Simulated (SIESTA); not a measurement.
**Worked example: self-consistent single point of a (101) slab of Mn3Pt (cut from a parent of space group no. 221; 8 atoms in the cell) in SIESTA**

Method of the run: LDA PW92, numerical atomic orbitals DZP, PseudoDojo LDA standard norm-conserving potentials (rewritten from UPF to PSML) (SIESTA).

This input was run:

```
# files in the folder: Mn.psml Pt.psml (PseudoDojo LDA standard)
SystemName  Mn3Pt
SystemLabel siesta

NumberOfAtoms                8
NumberOfSpecies              2
%block ChemicalSpeciesLabel
  1 25 Mn
  2 78 Pt
%endblock ChemicalSpeciesLabel
LatticeConstant              3.889220 Ang
%block LatticeVectors
     1.000000000    0.000000000    0.000000000
     0.000000000    1.414213647    0.000000000
     0.000000000    0.000000000    5.174585135
%endblock LatticeVectors
AtomicCoordinatesFormat      Ang
%block AtomicCoordinatesAndAtomicSpecies
     1.944610000    2.062570500    8.000009001  1
     0.000000000    0.687523500    9.374996084  1
     1.944610000    4.812664500    8.000009001  1
     1.944610000    4.812664500   10.750103916  1
     0.000000000    3.437617500   12.125090999  1
     1.944610000    2.062570500   10.750103916  1
     0.000000000    3.437617500    9.374996084  2
     0.000000000    0.687523500   12.125090999  2
%endblock AtomicCoordinatesAndAtomicSpecies

XC.functional                LDA
XC.authors                   PW92
PAO.BasisSize                DZP
PAO.EnergyShift              0.01 Ry
MeshCutoff                   400 Ry
%block kgrid.MonkhorstPack
    6   0   0  0.0
    0   4   0  0.0
    0   0   1  0.0
%endblock kgrid.MonkhorstPack
OccupationFunction           FD
ElectronicTemperature        0.1 eV
Slab.DipoleCorrection        vacuum
Spin                         polarized
%block DM.InitSpin
  1 +4.00
  2 +4.00
  3 +4.00
  4 +4.00
  5 +4.00
  6 +4.00
  7 +0.00
  8 +0.00
%endblock DM.InitSpin

MaxSCFIterations             150
SCF.Mixer.Method             Pulay
SCF.Mixer.Weight             0.1
SCF.Mixer.History            6
SCF.DM.Tolerance             1.0E-04
Diag.ParallelOverK           true
WriteForces                  true
Charge.Mulliken              end
```

Output (repeated stretches shortened):

```
reinit: Reading from file input.fdf

reinit: System Name: Mn3Pt
reinit: System Label: siesta

NOTE on units for spin output:
{S} is the spin magnetic moment, in units of the Bohr magneton,
assuming a g-factor for the electron spin of exactly 2.
The spin magnetic moment is then numerically equal to the charge inbalance,
in units of electrons, between the spin-up and -down channels.

coor:   Atomic-coordinates input format  =     Cartesian coordinates
coor:                                          (in Angstroms)

siesta: Atomic coordinates (Bohr) and species
siesta:      3.67478   3.89769  15.11783  1        1
siesta:      0.00000   1.29923  17.71618  1        2
siesta:      3.67478   9.09462  15.11783  1        3
siesta:      3.67478   9.09462  20.31475  1        4
siesta:      0.00000   6.49616  22.91310  1        5
siesta:      3.67478   3.89769  20.31475  1        6
siesta:      0.00000   6.49616  17.71618  2        7
siesta:      0.00000   1.29923  22.91310  2        8

siesta: System type = slab

initatomlists: Number of atoms, orbitals, and projectors:      8   152   172

siesta: ******************** Simulation parameters ****************************
redata: Spin configuration                          = collinear
redata: Time-Reversal Symmetry                      = T
redata: Number of Atomic Species                    =        2
redata: Mesh Cutoff                                 =   400.0000 Ry
redata: Net charge of the system                    =     0.0000 |e|
redata: Min. number of SCF Iter                     =        0
redata: Max. number of SCF Iter                     =      150
redata: SCF convergence failure will abort job
redata: SCF mix quantity                            = Hamiltonian
redata: Mix DM or H after convergence               =   F
redata: Recompute H after scf cycle                 =   F
redata: Mix DM in first SCF step                    =   T
redata: No kicks to SCF
   [... lines left out ...]
superc: Number of atoms, orbitals, and projectors:    120   2280   2580

outcell: Unit cell vectors (Ang):
        3.889220    0.000000    0.000000
        0.000000    5.500188    0.000000
        0.000000    0.000000   20.125100

outcell: Cell vector modules (Ang)   :    3.889220    5.500188   20.125100
outcell: Cell angles (23,13,12) (deg):     90.0000     90.0000     90.0000
outcell: Cell volume (Ang**3)        :    430.5049
new_DM -- step:     1
Initializing Density Matrix...

Attempting to read DM from file... Failed...
DM filled with atomic data (user-defined):

InitMesh: MESH = 48 x 72 x 250 = 864000
InitMesh: Mesh cutoff (required, used) =   400.000   420.978 Ry

dipole: A dipole layer will be introduced in the vacuum
dipole: region to compensate the vacuum field
dipole: Dipole direction     0.000000     0.000000     1.000000
dipole: Field tolerance [eV/Ang/e]     0.000100
dipole: Vacuum plane point automatically determined

Dipole moment in unit cell =       0.0000       0.0000       0.0000 D
Electric field for dipole correction =    -0.000000    -0.000000    -0.000000 eV/Ang/e

stepf: Fermi-Dirac step function
Dipole moment in unit cell =       0.0000       0.0000       3.3531 D
Electric field for dipole correction =    -0.000000    -0.000000    -0.293430 eV/Ang/e
        iscf     Eharris(eV)        E_KS(eV)     FreeEng(eV)     dDmax    Ef(eV) dHmax(eV)
   scf:    1   -24752.933825   -24820.132442   -24820.516868  1.349473 -1.676802 28.680536
     spin moment: {S} , |S| = {        0.0        0.0   20.73389 }    20.73389
Dipole moment in unit cell =      -0.0000      -0.0000     -17.7431 D
Electric field for dipole correction =     0.000000     0.000000     1.552683 eV/Ang/e
   scf:    2   -24816.080523   -24832.443951   -24832.849136  0.250747 -2.660308 24.448856
     spin moment: {S} , |S| = {        0.0        0.0   22.29970 }    22.29970
Dipole moment in unit cell =       0.0000       0.0000      25.7735 D
Electric field for dipole correction =    -0.000000    -0.000000    -2.255415 eV/Ang/e
   scf:    3   -24728.951643   -24819.221963   -24819.597485  0.234724 -2.770480 31.327828
     spin moment: {S} , |S| = {        0.0        0.0   22.11562 }    22.11562
Dipole moment in unit cell =      -0.0000      -0.0000      -0.8263 D
Electric field for dipole correction =     0.000000     0.000000     0.072310 eV/Ang/e
   [... lines left out ...]
     spin moment: {S} , |S| = {        0.0        0.0   24.27874 }    24.27874
Dipole moment in unit cell =      -0.0000      -0.0000      -0.4334 D
Electric field for dipole correction =     0.000000     0.000000     0.037929 eV/Ang/e
   scf:   21   -24857.005042   -24857.005040   -24857.302810  0.000107 -3.437575  0.002289
     spin moment: {S} , |S| = {        0.0        0.0   24.27911 }    24.27911
Dipole moment in unit cell =      -0.0000      -0.0000      -0.4338 D
Electric field for dipole correction =     0.000000     0.000000     0.037958 eV/Ang/e
   scf:   22   -24857.005011   -24857.005026   -24857.302811  0.000173 -3.437687  0.001394
     spin moment: {S} , |S| = {        0.0        0.0   24.27932 }    24.27932
Dipole moment in unit cell =      -0.0000      -0.0000      -0.4338 D
Electric field for dipole correction =     0.000000     0.000000     0.037959 eV/Ang/e
   scf:   23   -24857.005014   -24857.005020   -24857.302811  0.000049 -3.437709  0.000873
     spin moment: {S} , |S| = {        0.0        0.0   24.27937 }    24.27937
SCF Convergence by DM+H criterion
max |DM_out - DM_in|         :     0.0000492105
max |H_out - H_in|      (eV) :     0.0008730319
SCF cycle converged after 23 iterations

Using DM_out to compute the final energy and forces
Dipole moment in unit cell =      -0.0000      -0.0000      -0.4338 D
Electric field for dipole correction =     0.000000     0.000000     0.037959 eV/Ang/e

siesta: E_KS(eV) =           -24857.0050

siesta: E_KS - E_eggbox =    -24857.0050

siesta: Atomic forces (eV/Ang):
     1    0.000000    0.162515    1.090816
     2   -0.000000   -0.000000    0.199060
     3    0.000000   -0.162515    1.090816
     4    0.000000    0.142740    0.337177
     5    0.000000   -0.000000   -0.536250
     6    0.000000   -0.142740    0.337177
     7    0.000000   -0.000000   -0.404994
     8   -0.000000    0.000000   -2.112396
   Tot   -0.000000   -0.000000    0.001405
   Max    2.112396
   Res    0.564732    sqrt( Sum f_i^2 / 3N )
   Max    2.112396    constrained

Stress tensor Voigt[x,y,z,yz,xz,xy] (kbar):       62.65       57.64       34.73        0.00        0.00       -0.00
(Free)E + p*V (eV/cell)   -24871.1873
Target enthalpy (eV/cell)   -24857.3028

siesta: Program's energy decomposition (eV):
siesta: Ebs     =     -4247.457716
siesta: Eions   =     33725.073141
siesta: Ena     =      3768.875672
siesta: Ekin    =      9965.584286
siesta: Enl     =      -861.974788
siesta: Eso     =         0.000000
siesta: Edftu   =         0.000000
siesta: DEna    =       232.534823
siesta: DUscf   =         5.812681
siesta: DUext   =         0.001714
siesta: Ex      =     -3917.571366
siesta: Ec      =      -325.194900
siesta: Exc     =     -4242.766266
siesta: Eharris =    -24857.005014
siesta: Etot    =    -24857.005020
siesta: FreeEng =    -24857.302811

siesta: Atomic forces (eV/Ang):
siesta:      1    0.000000    0.162515    1.090816
siesta:      2   -0.000000   -0.000000    0.199060
siesta:      3    0.000000   -0.162515    1.090816
siesta:      4    0.000000    0.142740    0.337177
siesta:      5    0.000000   -0.000000   -0.536250
siesta:      6    0.000000   -0.142740    0.337177
   [... lines left out ...]
siesta: Cell volume =        430.504893 Ang**3
siesta:         -51.67292055        -39.99721957  kBar
   [... lines left out ...]
              0.128   0.187   0.207   0.147   0.231   0.174  -0.022  -0.032

             -0.026  -0.025  -0.026

Species: Pt
Atom  Qatom  Qorb
               5s      6s      6s      5py     5pz     5px     6py     6pz
               6px     5dxy    5dyz    5dz2    5dxz    5dx2-y2 5dxy    5dyz
               5dz2    5dxz    5dx2-y2
   7  9.240   1.000   0.834  -0.243   1.000   0.999   0.998   0.204   0.162
              0.196   0.786   0.818   0.813   0.805   0.822   0.009   0.010

              0.004   0.018   0.005
   8  8.947   1.000   0.772  -0.198   1.001   0.999   0.998   0.085   0.049
              0.064   0.809   0.876   0.819   0.796   0.830   0.020  -0.013

              0.020   0.013   0.007

mulliken: Qtot =       50.860

Mulliken Atomic Populations:
Atom #   charge [q] valence [e]      Sz [e]  Species
     1     0.201442   14.798558    4.229252  Mn
     2     0.016560   14.983440    3.624640  Mn
     3     0.201442   14.798558    4.229252  Mn
     4     0.050068   14.949932    3.741264  Mn
     5     0.265039   14.734961    4.303820  Mn
     6     0.050068   14.949932    3.741264  Mn
     7    -0.555721   18.555721    0.075557  Pt
     8    -0.228898   18.228898    0.334316  Pt
 Total    -0.000000               24.279365

siesta: Electric dipole (a.u.)  =   -0.000000   -0.000000   -0.170658
siesta: Electric dipole (Debye) =   -0.000000   -0.000000   -0.433769
```

The run converged in 23 iterations.

The starting cell comes from a database of computed structures (which also holds hypothetical and non-ambient phases and stackings), without a prior relaxation at this level. The slab is cut from that crystal, and its faces are unrelaxed. The magnetic order is the one reached from the typed start; others were not searched systematically. Values carry the incompleteness of an atom-centred basis. Forces in this geometry exceed 1 eV/Å.

Cost on one core of a shared machine: roughly 70 s.
